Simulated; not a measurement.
A structure of Bi2Se3 on Bi2Se3 (facing atoms over hollows or bridges) off equilibrium:

```xyz
10
Lattice="4.1256 0.0000 0.0000 -2.0628 3.5728 0.0000 0.0000 0.0000 36.1000" Properties=species:S:1:pos:R:3 pbc="T T T"
Se     0.0000     2.3819     9.0000
Bi     2.0628     1.1909    10.7000
Se     0.0000     0.0000    12.7000
Bi     0.0000     2.3819    14.7000
Se     2.0628     1.1909    16.4000
Se    -0.6876     1.1909    19.7000
Bi     1.3752     2.3819    21.4000
Se     1.3752     0.0000    23.4000
Bi    -0.6876     1.1909    25.4000
Se     1.3752     2.3819    27.1000
```

Method: PBE+D3(BJ) (plane waves to 420 eV, PAW). Scalar-relativistic, without spin–orbit coupling. Its k-point mesh 9×9×1, Fermi–Dirac width 0.01 eV. A dipole correction is on.

**Question.** What forces act on the atoms (eV/Å, in the order given)?

**Answer.** 
| atom | Fx | Fy | Fz |
|---|---|---|---|
| Se1 | -0.004 | 0.001 | 0.809 |
| Bi2 | 0.005 | -0.001 | -0.479 |
| Se3 | -0.010 | 0.001 | 0.011 |
| Bi4 | 0.006 | -0.003 | 0.469 |
| Se5 | -0.036 | 0.002 | -0.719 |
| Se6 | 0.036 | 0.002 | 0.719 |
| Bi7 | -0.006 | -0.003 | -0.469 |
| Se8 | 0.010 | 0.001 | -0.011 |
| Bi9 | -0.005 | -0.001 | 0.479 |
| Se10 | 0.004 | 0.001 | -0.809 |
